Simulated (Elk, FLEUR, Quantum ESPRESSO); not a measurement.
## CeMg₃ (Fm-3m, 4 atoms in the cell) computed with different codes at matched settings

Self-consistent single point.

```xyz
4
Lattice="0.0000 3.6874 3.6874 3.6874 0.0000 3.6874 3.6874 3.6874 0.0000" Properties=species:S:1:pos:R:3 pbc="T T T"
Ce     0.0000     0.0000     0.0000
Mg     5.5311     5.5311     5.5311
Mg     1.8437     1.8437     1.8437
Mg     3.6874     3.6874     3.6874
```
Moments meant for the start (each program seeds them in its own way; μB, in the order of the atoms Ce Mg Mg Mg): 1.0 0.0 0.0 0.0.

All programs got the same cell, k-point mesh and kind of occupations, and the same starting moments (in FLEUR's words: jspins = 2; fermiSmearingEnergy = 0.00734986 Htr; mesh (inpgen div1-3) = 5 5 5); potentials, basis and cutoffs are each program's usual ones.

```tsv
code	model	size of the net moment (μB/atom)	cutoff
FLEUR	LDA (Vosko-Wilk-Nusair), all-electron FLAPW (FLEUR), scalar-relativistic valence	0.25	Kmax 3.8 1/bohr
Elk	LDA (PW92), all-electron FP-LAPW, Elk's shipped species files, LAPW+lo basis	0.24	rgkmax 7.5
Quantum ESPRESSO	LDA (PZ), SSSP 1.1.2 efficiency (PBE) pseudopotentials	0.25	50 Ry
```

The spread over the programs that give each value: size of the net moment within 0.01 μB/atom.

The starting cell comes from a database of computed structures (which also holds hypothetical and non-ambient phases and stackings), without a prior relaxation at this level. On FLEUR's run: Spin-orbit coupling is off. With one magnetic atom in the cell only a parallel order is possible. With U or open f shells several self-consistent states can exist. The f electrons are in the valence without U or exact exchange, which can misplace them near the Fermi level. Spin-orbit terms, which matter for f shells, are left out. Values depend on the basis (sphere radii, cutoffs, local orbitals), which need not be converged.

Problem. Why do the programs differ, and what cannot be compared?

Solution. Differences of this kind can come from the potentials, where these differ, and from what each basis and cutoff leave unconverged. The valence holds different numbers of electrons (FLEUR 42, Quantum ESPRESSO 18). The zero of total energies and Fermi levels follows the potentials and each program's conventions, so they are not compared here. FLEUR and Elk treat all electrons, but the usual bases taken here (sphere radii, linearisation, local orbitals, empty states) were not tested for convergence, so the values are no reference for the others. The same LDA comes in different parametrisations, which differ slightly. Site moments depend on each program's spheres or projections; the total moment of the cell does not.

Left out of this page: unnamed code (with a known weakness of the program); GPAW (failed or unconverged).
